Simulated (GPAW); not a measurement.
GPAW run on TaF3 (Pm-3m, 4 atoms in the cell): self-consistent single point.

Method of the run: LDA (Perdew-Wang 92), GPAW PAW datasets LDA (gpaw-data 1.0.1) (plane waves; GPAW 25.7.0).

```xyz
4
Lattice="4.1666 0.0000 0.0000 0.0000 4.1666 0.0000 0.0000 0.0000 4.1666" Properties=species:S:1:pos:R:3 pbc="T T T"
Ta     0.0000     0.0000     0.0000
F      0.0000     2.0833     0.0000
F      2.0833     0.0000     0.0000
F      0.0000     0.0000     2.0833
```
Moments meant for the start (each program seeds them in its own way; μB, in the order of the atoms Ta F F F): 1.0 0.0 0.0 0.0.

Reference input (self-consistent single point, DFT PBEsol, plane waves, GPAW PAW datasets PBEsol (made by gpaw-setup)): spinpol = true; mode = pw; ecut = 950 eV; xc = PBEsol; kpts = 9 9 9; mesh shift (steps) = 0 0 0; occupations.name = methfessel-paxton; occupations.width = 0.272 eV; occupations.order = 0; nbands = -8; convergence.forces = 0.001 eV/Å; symmetry.symmorphic = false. This run's input differs from it in these lines:

```diff
@@ -18,3 +18,3 @@
             mode=PW(950),
-            xc='PBEsol',
+            xc='LDA',
             kpts=(9, 9, 9),
```

Its files differ too (potentials: GPAW PAW datasets LDA (gpaw-data 1.0.1)).

Output (repeated stretches shortened):

```
     iter     time        total  log10-change:         magmom
                         energy   eigst   dens  force
iter:   1 --:--:--   -28.781370                          +0.9975
iter:   2 --:--:--   -28.457609   -1.30  -1.21           +0.9205
iter:   3 --:--:--   -27.561011   -0.69  -1.26           +0.9331
iter:   4 --:--:--   -27.544868   -1.71  -1.54           +0.9110
iter:   5 --:--:--   -27.558064c  -2.09  -1.64           +0.9260
iter:   6 --:--:--   -27.534666   -1.85  -2.24           +0.9328
iter:   7 --:--:--   -27.540688   -2.90  -2.48           +0.9206
iter:   8 --:--:--   -27.528457c  -2.57  -2.29           +1.0984
   [... lines left out ...]
iter:  20 --:--:--   -27.531800c  -5.21  -3.50           +0.0068
iter:  21 --:--:--   -27.531767c  -5.66  -3.75           +0.0055
iter:  22 --:--:--   -27.531767c  -5.76  -4.19c          +0.0039
iter:  23 --:--:--   -27.531765c  -7.12  -4.37c          +0.0022
iter:  24 --:--:--   -27.531766c  -6.63  -4.46c          +0.0012
iter:  25 --:--:--   -27.531766c  -5.92  -4.39c          +0.0009
iter:  26 --:--:--   -27.531766c  -7.87c -4.31c          +0.0010
iter:  27 --:--:--   -27.531766c  -6.59  -4.37c          +0.0008
iter:  28 --:--:--   -27.531766c  -7.55c -5.13c -24.99c   +0.0003
Converged after 28 iterations.

Dipole moment: (0.000000, 0.000000, -0.000000) |e|*Ang

Total magnetic moment: (0.000000, 0.000000, 0.000340)
Local magnetic moments:
   0 Ta ( 0.000000,  0.000000,  0.000256)
   1 F  ( 0.000000,  0.000000,  0.000006)
   2 F  ( 0.000000,  0.000000,  0.000006)
   3 F  ( 0.000000,  0.000000,  0.000006)

Energy contributions relative to reference atoms: (reference = -432019.195958)

Kinetic:        +11.710867
Potential:      -15.206746
External:        +0.000000
XC:             -23.641674
Entropy (-ST):   -0.131336
Local:           -0.328545
SIC:             +0.000000
--------------------------
Free energy:    -27.597434
Extrapolated:   -27.531766

Spin contamination: 0.000002 electrons
Showing only first 2 kpts
                      Up                     Down
   [... lines left out ...]
Fermi level: 4.48119
No gap
   [... lines left out ...]
Energy (eV): -27.531766

Forces in eV/Ang:
  0 Ta    0.00000   -0.00000    0.00000
  1 F    -0.00000   -0.00000    0.00000
  2 F     0.00000    0.00000    0.00000
  3 F    -0.00000   -0.00000    0.00000

Stress tensor:
     0.071011    -0.000000     0.000000
    -0.000000     0.071011     0.000000
     0.000000     0.000000     0.071011
Stress (GPa, Voigt): [11.3773 11.3773 11.3773  0.      0.     -0.    ]
```

The run converged in 28 iterations. GPAW prints stress with tension positive. Against the reference run the size of the net moment goes from 0.50 to 0.00 μB/atom.

The starting cell comes from a database of computed structures (which also holds hypothetical and non-ambient phases and stackings), without a prior relaxation at this level. The starting moments vanished: the run ended non-magnetic. Only this one start (1 μB on Ta) was tried, so a magnetic LDA solution with a larger moment, like the reference run's, isn't ruled out.

Cost on one core of a shared machine: roughly 5 min.
